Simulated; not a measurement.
Input and output of a self-consistent single point for CaPb₃ (P4mm, 4 atoms in the cell) (unnamed code).

Level of theory: PBEsol, default PAW files made with PBE (plane waves; the unnamed code).

The change in words: lattice scaled by 0.98; kpoints.mp_grid.grid: 7 7 7 → 15 15 15. Reference geometry:
```xyz
4
Lattice="4.9028 0.0000 0.0000 0.0000 4.9028 0.0000 0.0000 0.0000 4.9028" Properties=species:S:1:pos:R:3 pbc="T T T"
Ca     0.0000     0.0000     0.0500
Pb     0.0000     2.4514     2.4514
Pb     2.4514     0.0000     2.4514
Pb     2.4514     2.4514     0.0000
```

Reference input (self-consistent single point, DFT, PBEsol, plane waves, default PAW files made with PBE): basis.ecutwfc = 420 eV; kpoints.mp_grid.grid = 7 7 7; hamiltonian.xc = pbesol; hamiltonian.pseudopotentials = {kind: paw} (the program's default PAW files); scf.occupations.method = gaussian; scf.occupations.width = 0.1 eV. This run's input differs from it in these lines:

Unnamed-code input:
```diff
@@ -2,5 +2,5 @@
   lattice:
-    - [4.902767, 0.000000, 0.000000]
-    - [0.000000, 4.902767, 0.000000]
-    - [0.000000, 0.000000, 4.902767]
+    - [4.804712, 0.000000, 0.000000]
+    - [0.000000, 4.804712, 0.000000]
+    - [0.000000, 0.000000, 4.804712]
   atoms:
@@ -13,3 +13,3 @@
 kpoints:
-  mp_grid: { grid: [7, 7, 7] }
+  mp_grid: { grid: [15, 15, 15] }
 hamiltonian:
```

The program printed (abridged):

```
SCF iter   1: F=—  HF=-37060.015352 eV  |F-HF|=—  |Δ(HF+E_count)|=         —  Δρ=3.34e-3  dr2=2.45e-2  ethr=1.77e-3  ⟨swp⟩=10.2  Hψ=52550  notcnv=0
all-band conjugate gradients solve this SCF's bands
preconditioner: auto → Kerker (q_TF=auto, 2.405 Å⁻¹)
SCF iter   2: F=—  HF=-37060.010792 eV  |F-HF|=—  |Δ(HF+E_count)|=   4.56e-3  Δρ=1.82e-3  dr2=8.81e-3  ethr=4.70e-5  ⟨swp⟩=1.9  Hψ=12446  notcnv=0  defer=182
   [... lines left out ...]
SCF iter   4: F=—  HF=-37060.007700 eV  |F-HF|=—  |Δ(HF+E_count)|=   1.76e-4  Δρ=8.65e-5  dr2=1.45e-5  ethr=1.15e-6  ⟨swp⟩=2.0  Hψ=10912  notcnv=0  defer=183
SCF iter   5: F=—  HF=-37060.007710 eV  |F-HF|=—  |Δ(HF+E_count)|=   9.21e-6  Δρ=3.48e-5  dr2=1.74e-6  ethr=2.80e-8  ⟨swp⟩=2.0  Hψ=11184  notcnv=0  defer=305
SCF iter   6: F=—  HF=-37060.007710 eV  |F-HF|=—  |Δ(HF+E_count)|=   3.16e-7  Δρ=8.80e-6  dr2=1.26e-7  ethr=3.35e-9  ⟨swp⟩=2.9  Hψ=16106  notcnv=0  defer=307
SCF iter   7: F=-37060.007710 eV  HF=-37060.007710 eV  |F-HF|=2.39e-9  |Δ(HF+E_count)|=   5.23e-9  Δρ=2.73e-6  dr2=9.04e-9  ethr=1.92e-10  ⟨swp⟩=9.9  Hψ=40094  notcnv=0
SCF 1 converged in 7 iterations: F = -37060.007710 eV  dr2 = 9.04e-9
Free energy (F): -37060.007710 eV
Internal energy: -37060.001944 eV  (E = F + TS)
E sigma→0 (E₀):  -37060.004827 eV
Entropy (-TS):   -0.005766 eV (-1.442 meV/atom)
Fermi energy:    11.195949 eV
--- Forces (eV/Å), atoms counted from 1 ---
  atom   1  Ca     0.00000000     0.00000000    -0.17049474
  atom   2  Pb     0.00000000     0.00000000     0.09708035
  atom   3  Pb     0.00000000     0.00000000     0.09708035
  atom   4  Pb     0.00000000     0.00000000    -0.02364823
--- Stress (GPa, compression-positive) ---
        1.694983       0.000000       0.000000
        0.000000       1.694983       0.000000
        0.000000       0.000000       1.696400
  P = ⅓ Tr σ = 1.6955 GPa (16.955 kbar)
  The stress holds the Pulay correction. Without it, at fixed plane waves, as pw.x and ABINIT print it: P = 1.6793 GPa
```

The run converged in 7 iterations. Against the reference run the free energy goes down by 11.7 meV/atom, the pressure goes from -0.92 to 1.70 GPa and the largest force goes from 0.143 to 0.170 eV/Å. The lattice and the k-mesh changed together, so these differences aren't the effect of compression alone. In particular, the drop in free energy doesn't show that the smaller cell is more stable: the energies come from different k-meshes, and in a metal the error of the coarser one can outweigh so small a difference.

The starting cell comes from a database of computed structures (which also holds hypothetical and non-ambient phases and stackings), without a prior relaxation at this level. Its lattice was rescaled by up to half a per cent. One atom was moved a little off its site on purpose. For this run, on top of that: lattice scaled by 0.98. The unnamed code's pressure includes its estimate of the finite-basis (Pulay) stress.

Cost on one core of a shared machine: roughly 90 s.
